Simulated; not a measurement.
Worked calculations on one periodic cell of amorphous alumina (Al$_{48}$O$_{72}$): Al48O72, 120 atoms, volume 1355.4 Å³, made by a melt-quench on the CHGNet potential and relaxed with DFT. O atoms were pushed apart under 1.9 Å during the dynamics, to hinder bonds among them. It is a model cell: composition and starting density were chosen by hand, and all elements were melted together. Cycles of charging were run to anneal it. Method: PBE, scalar-relativistic without spin-orbit coupling (plane waves to 420 eV, PAW). Sampling: a 2×2×2 Γ-centred mesh; Fermi-Dirac width 0.02 eV; no spin polarisation. Its volume was relaxed, its shape was free, and it stands at a mean pressure of 0.0 GPa with stress components up to 0.0 GPa; the relaxation ran on the zone centre alone. Its density went from a set 2.96 to 3.00 g/cm³. The cell is small and was quenched far faster than a real film, so it is one sample of the glass.

Total energies at the same level (extrapolated to zero smearing): the glass cell -66817.496 eV at 0.0 GPa; corundum, relaxed, -5569.6090 eV for 10 atoms.

How much energy would crystallisation to that phase release at 0 K?

Per atom: -66817.496/120 − (-5569.6090/10) = -556.8125 − (-556.9609) = +0.1484 eV. A formula unit has 5 atoms, so this is 5 × 0.1484 = 0.742 eV, or 72 kJ/mol (1 eV = 96.485 kJ/mol). Read it as an upper bound for a slowly cooled glass; no measured value is set beside it.

Count formal charges (Al +3, O -2). What does the count lead one to expect at the Fermi level, and what does the calculation give?

48 × (+3) + 72 × (-2) = 0. The charges balance, so the anion-derived valence states can be full and a gap can open. On this mesh the highest filled and lowest empty level lie 3.35 eV apart, the PBE gap of this cell, with a localised state at one edge or both.

Four energies for a hole at PBE on the zone centre alone (charged cells in a uniform background, spin-polarised): neutral at the neutral geometry -66817.352 eV; charged at the neutral geometry -66822.182 eV; charged and relaxed -66822.329 eV; neutral at the charged geometry -66817.088 eV.

Find the two relaxation energies and their sum, the reorganisation energy.

On charging: -66822.182 − (-66822.329) = 0.147 eV. On discharging: -66817.088 − (-66817.352) = 0.264 eV. The sum is 0.411 eV. The carrier's level spreads over 9 of the 120 atoms' worth, so it counts as partly localised, most on one O atom with neighbours Al 1.78 Å, Al 1.80 Å, Al 1.93 Å (neutral geometry). The values are uncorrected: the image energy of a point charge in this cell, 2.84 × 14.40 / (2 × 11.1) = 1.8 eV before screening, is screened by electrons alone at the fixed geometry and by ions too after relaxing, and the carrier can be spread before it relaxes, so the charging term can be off by up to that value times 1/ε∞, some tenths of an eV. The discharging term compares two neutral cells and has no such image energy. PBE's self-interaction favours spread-out carriers, so a hybrid can localise more.
